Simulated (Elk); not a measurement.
```xyz
1
Lattice="-2.4975 2.4975 2.4975 2.4975 -2.4975 2.4975 2.4975 2.4975 -2.4975" Properties=species:S:1:pos:R:3 pbc="T T T"
Ba     0.0000     0.0000     0.0000
```

Computed with PBE, all-electron FP-LAPW, Elk's shipped species files, APW+lo basis with extra local orbitals in Elk.

The set-up and first iterations of an Elk log for Ba (Im-3m, 1 atom in the cell):

```
│ Elk code version 10.2.4 │

All units are atomic (Hartree, Bohr, etc.)

│ Ground-state run starting from atomic densities │

Lattice vectors :
  -4.719496510       4.719496510       4.719496510
   4.719496510      -4.719496510       4.719496510
   4.719496510       4.719496510      -4.719496510

Unit cell volume      :    420.4816029
Brillouin zone volume :   0.5899193014

Muffin-tin inner radius fraction :   0.1000000000E-01

Nuclei treated as point charges

Species :    1 (Ba)
 parameters loaded from : Ba.in
 name : barium
 nuclear charge    :   -56.00000000
 electronic charge :    56.00000000
 atomic mass :    250331.8069
 muffin-tin radius :    2.800000000
 number of radial points in muffin-tin :    697
 atomic positions (lattice), magnetic fields (Cartesian) :
   1 :   0.00000000  0.00000000  0.00000000    0.00000000  0.00000000  0.00000000

Total number of atoms per unit cell :    1

Spin treatment :
 spin-unpolarised

   [... lines left out ...]
Maximum |G+k| for APW functions       :    2.857142857
Maximum (1/2)|G+k|²                   :    4.081632653
Maximum |G| for potential and density :    14.00000000
 potential will be trimmed for |G| > 2 gkmax
Constant for pseudocharge density :   10
Radial integration step length :    4

G-vector grid sizes :     40    40    40
Number of G-vectors :    19477

Maximum angular momentum used for
 APW functions                      :    8
 outer part of muffin-tin           :    6
 inner part of muffin-tin           :    2

Total nuclear charge    :   -56.00000000
Total core charge       :    36.00000000
Total valence charge    :    20.00000000
Total excess charge     :    0.000000000
Total electronic charge :    56.00000000

Effective Wigner radius, rₛ :    1.214758988

Number of empty states         :    4
Total number of valence states :   14
Total number of core states    :   36

Conduction state local-orbitals added automatically
Total number of local-orbitals :   83

Exchange-correlation functional :     20     0     0
 Perdew-Burke-Ernzerhof, Phys. Rev. Lett. 77, 3865 (1996)
 gradient requirement :    1
 generalised gradient approximation (GGA)

Smearing type :    3
 Fermi-Dirac
Smearing width :   0.3674930000E-02
Effective electronic temperature (K) :    1160.451112

Mixing type :    3
 Broyden mixing, J. Phys. A: Math. Gen. 17, L317 (1984)

Kohn-Sham potential initialised from atomic data
│ Self-consistent loop started │
│ Loop number : 1 │
 total energy                :     -8142.84158420
│ Loop number : 2 │
 total energy                :     -8142.82432881
RMS change in Kohn-Sham potential (target) :   0.8910518797E-01 (  0.3700000000E-15)
Absolute change in total energy (target)   :   0.1725539859E-01 (  0.3700000000E-13)
│ Loop number : 3 │
 total energy                :     -8142.26038551
RMS change in Kohn-Sham potential (target) :   0.7281891384E-01 (  0.3700000000E-15)
Absolute change in total energy (target)   :   0.5682571498     (  0.3700000000E-13)
│ Loop number : 4 │
 total energy                :     -8140.93005931
RMS change in Kohn-Sham potential (target) :   0.3770129230E-01 (  0.3700000000E-15)
Absolute change in total energy (target)   :    1.472390488     (  0.3700000000E-13)
│ Loop number : 5 │
 total energy                :     -8139.96394470
RMS change in Kohn-Sham potential (target) :   0.1269681102E-01 (  0.3700000000E-15)
Absolute change in total energy (target)   :    1.334212227     (  0.3700000000E-13)
│ Loop number : 6 │
 total energy                :     -8139.58864078
RMS change in Kohn-Sham potential (target) :   0.3168315774E-02 (  0.3700000000E-15)
Absolute change in total energy (target)   :   0.7088569749     (  0.3700000000E-13)
│ Loop number : 7 │
 total energy                :     -8139.46083531
RMS change in Kohn-Sham potential (target) :   0.1637977476E-03 (  0.3700000000E-15)
   [... lines left out ...]
```

**Question.** Will this run converge, and how will it end?

**Answer.** The run stopped at the limit of 200 iterations, flagged as unconverged, because its targets (3.7e-16 Ha for the potential, 3.7e-14 Ha for the energy) lie below the numerical noise and cannot be met. The total energy had settled at −8139.448699 Ha by loop 134, and only the digits beyond these still fluctuate. The log goes on:

```
Absolute change in total energy (target)   :   0.3819513950E-07 (  0.3700000000E-13)
│ Loop number : 134 │
 total energy                :     -8139.44869910
   [... lines left out ...]
RMS change in Kohn-Sham potential (target) :   0.3613308372E-08 (  0.3700000000E-15)
Absolute change in total energy (target)   :   0.3478544386E-07 (  0.3700000000E-13)
│ Loop number : 198 │
 total energy                :     -8139.44869908
RMS change in Kohn-Sham potential (target) :   0.3717385023E-08 (  0.3700000000E-15)
Absolute change in total energy (target)   :   0.9529776435E-07 (  0.3700000000E-13)
│ Loop number : 199 │
 total energy                :     -8139.44869916
RMS change in Kohn-Sham potential (target) :   0.3636085250E-08 (  0.3700000000E-15)
Absolute change in total energy (target)   :   0.5593574315E-07 (  0.3700000000E-13)
│ Loop number : 200 │
Reached self-consistent loops maximum

Energies :
 Fermi                       :     0.169040481612
 total energy                :     -8139.44869909

Density of states at Fermi energy :    36.38897215
 (states/Hartree/unit cell)

Estimated indirect band gap :   0.1674939869E-02
 from k-point     32 to k-point     18
Estimated direct band gap   :   0.6578560636E-02
 at k-point     31

Charges :
 core                        :    36.00000000
 valence                     :    20.00000000
 interstitial                :    2.359888345
 muffin-tins (core leakage)
  species :    1 (Ba)
   atom    1                 :    53.64011165     (  0.5281670042E-05)
 total in muffin-tins        :    53.64011165
 total calculated charge     :    55.99851828
 total charge                :    56.00000000
 error                       :   0.1481716576E-02

│ Self-consistent loop stopped │
```

The starting cell has typed, rounded lattice constants, without a prior relaxation at this level. Its lattice was rescaled by up to half a per cent. Values depend on the basis (sphere radii, cutoffs, local orbitals), which need not be converged.

The run was DFT, PBE, all-electron FP-LAPW, Elk's shipped species files, APW+lo basis with extra local orbitals. Main settings of its input:

- xctype: 20
- rgkmax: 8
- stype: 3
- swidth: 0.00367493 Ha
- ngridk: 9 9 9
- gmaxvr: 14 1/bohr
- nxlo: 2
- lorbcnd: true
- lmaxi: 2
- epspot: 3.7e-16 Ha
- epsengy: 3.7e-14 Ha
